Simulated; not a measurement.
## How far PBE and r2SCAN part for La, uniaxial strain ε_yy = +2.94 %

Base system: La (space group P6_3/mmc, No. 194; a = 3.769 Å, c = 12.114 Å; relaxed with 0.1 eV smearing). Axes: x lies along a and z along c of the hexagonal cell.

(Cell as relaxed with PBE.)

Levels (PAW): PBE (420 eV, scalar-relativistic without spin-orbit coupling); r2SCAN (500 eV, no spin-orbit coupling).

Each level relaxes its own structure.

```csv
base,PBE,r2SCAN
volume per atom,37.27 Å³,37.40 Å³
lattice parameter a,3.769 Å,3.784 Å
band gap,zero,zero
```

It is then changed as follows: the cell is stretched by 2.94 % along y with no lateral relaxation, atoms relaxed at fixed cell.

```csv
quantity,PBE,r2SCAN
"pressure (mean of the normal stresses, compression positive)",-0.7 GPa,…
shortest interatomic distance,3.743 Å,…
energy relative to the base (free energy F),+4.6 meV/atom,…
```

### Question
Predict the r2SCAN column.

### Answer

- pressure (mean of the normal stresses, compression positive), r2SCAN: -0.6 GPa
- shortest interatomic distance, r2SCAN: 3.729 Å
- energy relative to the base (free energy F), r2SCAN: +4.1 meV/atom

PBE's shortest interatomic distance lies 0.0133 Å above r2SCAN's (0.4 %); PBE's energy relative to the base lies 0.5 meV/atom above r2SCAN's. Neither level is exact; r2SCAN is the comparison here, not a measurement.

Stability against distortions was not tested.
